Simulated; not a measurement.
A working input for Gd₂CuO₄ (I4/mmm, 7 atoms in the cell) (DFT, PBEsol, plane waves, PAW files made with PBE):

Input:
```yaml
crystal:
  lattice:
    - [-1.90379200, 1.90379200, 5.81896800]
    - [1.90379200, -1.90379200, 5.81896800]
    - [1.90379200, 1.90379200, -5.81896800]
  atoms:
    - { symbol: Gd, position_ang: [0.00000000, -0.00000000, 7.56396012], spin: 7.0 }
    - { symbol: Gd, position_ang: [0.00000000, -0.00000000, 4.07397588], spin: 7.0 }
    - { symbol: Cu, position_ang: [0.00000000, 0.00000000, 0.00000000] }
    - { symbol: O, position_ang: [0.00000000, 1.90379200, 0.00000000] }
    - { symbol: O, position_ang: [1.90379200, 0.00000000, 0.00000000] }
    - { symbol: O, position_ang: [0.00000000, 1.90379200, 2.90948400] }
    - { symbol: O, position_ang: [1.90379200, 0.00000000, 2.90948400] }
kpoints:
  mp_grid: { grid: [8, 8, 8] }
hamiltonian:
  xc: pbesol
  pseudopotentials: { paw: { folder: ./paw }, kind: paw }
magnetization:
  spin_polarized: true
scf:
  occupations: { method: gaussian, width: 0.2 }
output:
  forces: true
  eigenvalues: true
  stress: true
```

The run converged in 16 iterations: free energy E − TS (on the zero of these files) -27297.6332 eV; Fermi level (on the code's own zero) 13.25 eV; pressure 6.60 GPa; largest force (vector length) 0.288 eV/Å; size of the cell's spin moment 13.95 μB. Each of these slips is then made, one at a time:

(1)
```diff
-    - { symbol: Gd, position_ang: [0.00000000, -0.00000000, 7.56396012], spin: 7.0 }
-    - { symbol: Gd, position_ang: [0.00000000, -0.00000000, 4.07397588], spin: 7.0 }
+    - { symbol: Gd, position_ang: [0.00000000, -0.00000000, 7.56396012] }
+    - { symbol: Gd, position_ang: [0.00000000, -0.00000000, 4.07397588] }
```

(2)
```diff
+    - { symbol: O, position_ang: [1.90379200, 0.00000000, 2.90948400] }
```

Problem. What happens in each case?

Solution. 
(1) A spin-polarised run without starting moments. The run converged in 19 iterations, and against the sound input the free energy stays essentially unchanged (within 1 meV/atom), the pressure stays at 6.60 GPa, the largest force stays at 0.288 eV/Å and the size of the net moment stays at 1.99 μB/atom.

(2) One atom entered twice. The program stopped before any SCF iteration.
```
Error: atoms 6 (O) and 7 (O) coincide: fractional positions [0.25, 0.75, 0.49999999999999994] and [0.25, 0.75, 0.49999999999999994] are 0.00e0 Å apart, within the symmetry tolerance 1e-5 (fractional) on every axis — remove the duplicate or separate the sites (indices count the expanded atom list at the failing check: the typed cell's during the `sp [...]
```

The starting cell comes from a database of computed structures (which also holds hypothetical and non-ambient phases and stackings), without a prior relaxation at this level. Its lattice was rescaled by a random factor within 2.5 % of one. The state reached is ferromagnetic, with parallel Gd moments and almost none on Cu; other orders were not searched systematically. The real compound is antiferromagnetic, and a cell with one Cu atom cannot hold the antiferromagnetic order of its copper planes. With U or open f shells several self-consistent states can exist. The f electrons are in the valence without U or exact exchange, which can misplace them near the Fermi level. Spin-orbit terms, which matter for f shells, are left out. In the base run, with a pressure of about 7 GPa the cell is away from its equilibrium volume at this level. The program's pressure includes its estimate of the finite-basis (Pulay) stress.

Left out of this page: 1 run of the series stopped by limits of time or memory; 3 runs of the series with a known weakness of the program.
